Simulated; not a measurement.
Here is the system:

Host crystal: rock-salt TiC, a metal or without a clear band gap (PBE).

End structure of Cl on the 1x1 (100) surface of rock-salt TiC (cut with top plane C + Ti), one in a 1x1 cell, started at the site 'bridge C-Ti (span 2.2 Å)':

```
CELL_PARAMETERS angstrom
      3.06391     0.00000     0.00000
      0.00000     3.06391     0.00000
      0.00000     0.00000    25.50000
ATOMIC_POSITIONS crystal
  C  0.00000 0.00000 0.37102
  Ti 0.50000 0.50000 0.37574
  C  0.50000 0.50000 0.45751
  Ti 0.00000 0.00000 0.45820
  C  0.00019 0.00019 0.54191
  Ti 0.49922 0.49922 0.54329
  C  0.50037 0.50037 0.62586
  Ti 0.99976 0.99976 0.63104
  Cl 0.00057 0.00057 0.72193
```

Set-up: 9 atoms, 6.6 Å thick at the start under the adsorbate (thin: gaps and levels are the slab's own); mesh 10x10x1; 0.1 eV smearing; dipole correction on; 4 atoms held, the rest relaxed; start symmetry kept, larger cells not searched; no spin, no spin-orbit, no U, no dispersion correction. At the end it is bonded to Ti. In PBE it is, or lies within 0.03 eV of, the lowest of the starts that converged.

A negative adsorption energy means that the adsorbate is more stable on the surface than in its reference.

Question: What is the computed adsorption energy against ½ Cl2(g) (unnamed code with PBE)?

Answer: -0.36 eV

Question: What is the computed change of the work function (PBE)?

Answer: 2.61 eV

Question: Give the change of the step from the bottom to the top vacuum level, against the clean slab at the level PBE.

Answer: 2.57 eV

Question: Predict the work function of the top face from PBE.

Answer: 7.06 eV
